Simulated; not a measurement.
Start from SnTe in the rock salt structure (space group Fm-3m, No. 225; a = 6.370 Å). Axes: x, y, z lie along the cube axes.

Level of theory: Kohn–Sham DFT with the r2SCAN functional, run with PAW and 500 eV plane waves, no SOC.

Strains are applied to the cell and any free atomic positions relax; under biaxial strain the out-of-plane vector relaxes too.

One change was made to it. Results:

```tsv
quantity	base	after
volume per atom	32.31 Å³	30.94 Å³
energy relative to the base (free energy F)	0 meV/atom	+14 meV/atom
band gap	0.13 eV	zero
pressure (mean of the normal stresses, compression positive)	0.0 GPa	2.2 GPa
```

### Question
Which of these changes matches the shifts?
A) isotropic strain +0.17 %
B) biaxial strain −2.20 %, plane normal [001], relaxed out of plane
C) uniaxial strain ε_yy = −2.98 %
D) biaxial strain +0.92 %, plane normal [111], relaxed out of plane
E) biaxial strain +0.51 %, plane normal [001], relaxed out of plane

### Answer
B, biaxial strain −2.20 %, plane normal [001], relaxed out of plane. For comparison, the pressure in the other runs: isotropic strain +0.17 % gives -0.22 GPa; uniaxial strain ε_yy = −2.98 % gives 1.6 GPa; biaxial strain +0.51 %, plane normal [001], relaxed out of plane gives -0.42 GPa; biaxial strain +0.92 %, plane normal [111], relaxed out of plane gives -0.4 GPa.

Spin-orbit coupling, missing from the scalar runs, can matter with Te. Whether these cells are dynamically stable was not tested. All final runs are without spin polarisation. Gaps under 0.05 eV, about the width of the smearing, are given as zero. A zero or small gap of SnTe can be the functional's error rather than a property of the material.
